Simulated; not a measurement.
Consider InAs in the zinc blende structure (space group F-43m, No. 216).

```
CELL_PARAMETERS angstrom
      0.00000     3.04364     3.04364
      3.04364     0.00000     3.04364
      3.04364     3.04364     0.00000
ATOMIC_POSITIONS crystal
  In 0.00000 0.00000 0.00000
  As 0.25000 0.25000 0.25000
```

Cartesian axes are those of the cell as printed.

The values are results of an electronic-structure code, PBEsol, PAW, cutoff 420 eV, without spin-orbit coupling, not measurements. At this level unstrained InAs wrongly comes out without a gap: at Γ the s-like level, the conduction-band minimum of the real semiconductor, lies below the threefold p-like level.

It is then changed as follows: a pure shear with ε_xy = ε_yx = 0.0114, atoms relaxed at fixed cell.

**Question.** Estimate the effect on the valley order, energy relative to the base and largest internal atomic displacement.

**Answer.** The valley order (the lowest conduction-band minima on the path, energy above the VBM, named in the base's zone) is Γ 0.04 eV; L along [1-1-1] 0.71 eV; L along [111] 0.89 eV; X along [001] 1.39 eV; the energy rises by 1.6 meV/atom; the largest internal atomic displacement amounts to 0.012 Å. The Γ entry is the highest of the p-like levels, which the shear splits, and not the s-like valley of real InAs, which stays below the VBM here.

The cells carry an imposed strain or load. Stability against distortions was not tested. All final runs are without spin polarisation.
